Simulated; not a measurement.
## Convergence study of the k-point mesh for AuAl₂ (I4mm, 3 atoms in the cell)

```
CELL_PARAMETERS angstrom
      0.00000     3.01500     3.01500
      3.01500     0.00000     3.01500
      3.01500     3.01500     0.00000
ATOMIC_POSITIONS crystal
  Al 0.25000 0.25000 0.25000
  Al 0.75000 0.75000 0.75000
  Au 0.00829 0.00829 0.99171
```

Method: PBE (plane waves, PAW).

Base settings: basis.ecutwfc = 420 eV; kpoints.mp_grid.grid = 10 10 10; hamiltonian.xc = pbe; hamiltonian.pseudopotentials = {kind: paw} (the program's default PAW files); scf.occupations.method = fermi_dirac; scf.occupations.width = 0.1 eV.

The second cell is the first with its lattice scaled by 0.98.

Only quantities that move along the ladder and can be compared are tabulated.

The count of work is k-points × plane waves × bands × iterations; it is no time. 

The starting cell has typed, rounded lattice constants, without a prior relaxation at this level. Its lattice was rescaled by up to half a per cent. One atom was moved a little off its site on purpose. The program's pressure includes its estimate of the finite-basis (Pulay) stress.

Steps (kpoints.mp_grid.grid): 2 2 2; 3 3 3; 4 4 4; 5 5 5; 6 6 6; 7 7 7; 8 8 8; 9 9 9; 10 10 10; 11 11 11; 12 12 12; 14 14 14; 15 15 15; 17 17 17; 18 18 18; 20 20 20; 23 23 23; 25 25 25; 28 28 28; 31 31 31.

Question: What is the coarsest kpoints.mp_grid.grid that holds the forces within 0.005 eV/Å of the last step, with all finer ones?

Answer: 5 5 5, at 0.0083 of the last step's count of work; the step before is off by 0.013 eV/Å.

Question: What is the coarsest kpoints.mp_grid.grid that holds the free energy within 1 meV/atom of the last step, with all finer ones?

Answer: 9 9 9, at 0.034 of the last step's count of work; the step before is off by 2.2 meV/atom.

Question: What is the coarsest kpoints.mp_grid.grid that holds the pressure within 0.2 GPa of the last step, with all finer ones?

Answer: 5 5 5, at 0.0083 of the last step's count of work; the step before is off by 0.81 GPa.

```tsv
kpoints.mp_grid.grid	free energy less the last step's (meV/atom)	energy of the compressed cell less the first (meV/atom)	pressure (GPa)	largest difference of a force vector from the last step's (eV/Å)	count of work / last
2 2 2	415.96	1.92	-3.41	0.139	0.0018
3 3 3	72.86	24.81	-0.09	0.038	0.0028
4 4 4	-3.70	32.03	0.98	0.013	0.0060
5 5 5	-8.83	36.29	1.64	0.004	0.0083
6 6 6	-1.07	37.76	1.91	0.001	0.014
7 7 7	1.09	36.95	1.75	0.005	0.018
8 8 8	-2.16	36.50	1.73	0.000	0.027
9 9 9	0.08	37.05	1.78	0.001	0.034
10 10 10	0.03	37.26	1.82	0.001	0.055
11 11 11	0.91	37.08	1.80	0.000	0.058
12 12 12	0.06	36.93	1.78	0.001	0.075
14 14 14	0.08	37.08	1.80	0.000	0.11
15 15 15	0.23	37.06	1.80	0.000	0.13
17 17 17	-0.14	36.95	1.78	0.000	0.19
18 18 18	-0.07	37.01	1.79	0.000	0.22
20 20 20	0.05	37.01	1.79	0.000	0.29
23 23 23	0.01	37.01	1.79	0.000	0.43
25 25 25	0.01	37.00	1.79	0.000	0.54
28 28 28	0.02	37.01	1.79	0.000	0.75
31 31 31	0.00	37.00	1.79	0.000	1.0
```

The energy difference between the two cells stays within 1 meV/atom of the last step's from 5 5 5 on, the total only from 9 9 9 on: much of the error is common to both cells and cancels.

Keys are those of the program.
